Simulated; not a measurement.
The reference is CuAu (space group P4/mmm, No. 123; relaxed with 0.1 eV smearing).

```xyz
2
Lattice="2.8129 0.0000 0.0000 0.0000 2.8129 0.0000 0.0000 0.0000 3.5930" Properties=species:S:1:pos:R:3 pbc="T T T"
Cu     0.0000     0.0000     0.0000
Au     1.4064     1.4064     1.7965
```

Cartesian axes are those of the cell as printed.

Computed with plane-wave PAW DFT at the PBEsol level (unnamed code 420 eV), no spin-orbit coupling.

Strains are applied to the cell and any free atomic positions relax.

One change was made to it. Results:

```tsv
quantity	base	after
energy relative to the base (free energy F)	0 meV/atom	+7.0 meV/atom
shortest interatomic distance	2.680 Å	2.717 Å
pressure (mean of the normal stresses, compression positive)	0.0 GPa	-4.6 GPa
```

Task: What was done to the base?
A) uniaxial strain ε_zz = −2.00 %
B) uniaxial strain ε_zz = +1.50 %
C) uniaxial strain ε_zz = +3.00 %

Result: C, uniaxial strain ε_zz = +3.00 %. For comparison, the energy relative to the base in the other runs: uniaxial strain ε_zz = −2.00 % gives +3.3 meV/atom; uniaxial strain ε_zz = +1.50 % gives +1.8 meV/atom.

Stability against distortions was not tested. The final runs are not spin-polarised.
